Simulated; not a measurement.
# BaTiO3: uniaxial strain ε_xx = +5.80 %

Start from BaTiO$_{3}$ (space group R3m, No. 160; a = 5.7275 Å, c = 7.0711 Å (hexagonal axes)). Axes: x lies along a and z along c of the hexagonal cell.

The change: uniaxial strain ε_xx = +5.80 %, all other strain components held at zero, atoms relaxed at fixed cell.

Level of theory: PBE (PAW, spin-orbit coupling left out), earlier PAW set. Γ-centred 8×8×8 mesh, Fermi–Dirac width 0.05 eV.

Space group: Cm (No. 8) (base R3m (No. 160))
Shortest interatomic distance: 1.847 Å (base 1.868 Å)
Energy relative to the base (free energy F): +26 meV/atom
Band gap: 2.69 eV (an upper bound: an edge found on the path is not a true extremum; the base alone) (base 2.63 eV)
Largest internal atomic displacement: 0.058 Å
Stress (xx, yy, zz, yz, xz, xy; compression positive): (-9.72, -2.81, -0.84, 2.33, 0.00, 0.00) GPa

Final structure:

```
CELL_PARAMETERS angstrom
      3.02984     1.65338     2.35702
     -3.02984     1.65338     2.35702
      0.00000    -3.30677     2.35702
ATOMIC_POSITIONS crystal
  Ba 0.00714 0.00714 0.00414
  Ti 0.52565 0.52565 0.51648
  O  0.49271 0.96383 0.48721
  O  0.48176 0.48176 0.97604
  O  0.96383 0.49271 0.48721
```

Whether these cells are dynamically stable was not tested. All final runs are without spin polarisation. This is not the structure that BaTiO3 has at room temperature and ambient pressure.
